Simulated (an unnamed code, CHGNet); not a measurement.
**K (bcc), {123} plane, cut in the gap of 1.41 Å, slip along 1/2<111>**

One fault in a tilted periodic cell of 14 layers (19.756 Å high, held); atoms relax along the normal alone, which with the held height raises the peaks somewhat. Slip vector 4.573 Å long. Levels: PBE (unnamed code, plane waves, PAW) and the machine-learned potential CHGNet 0.3.0.

No spin-orbit coupling.

```tsv
fraction of slip	CHGNet γ (mJ/m²)	PBE γ (mJ/m²)
0.000	0	0
0.056	2	[?]
0.111	7.0	4
0.167	10	[?]
0.222	12	12
0.278	16	18
0.333	21	22
0.389	27	26
0.444	34	29
0.500	36	30
0.556	35	30
0.611	30	27
0.667	24	24
0.722	19	19
0.778	15	13
0.833	13	[?]
0.889	7.3	4
0.944	2	[?]
```

Task: Fill in the missing entries.

Result: 
- 0.056, PBE γ (mJ/m²): 1
- 0.167, PBE γ (mJ/m²): 7.6
- 0.833, PBE γ (mJ/m²): 8.4
- 0.944, PBE γ (mJ/m²): 2

At the PBE peak CHGNet gives 120 % of the PBE energy.
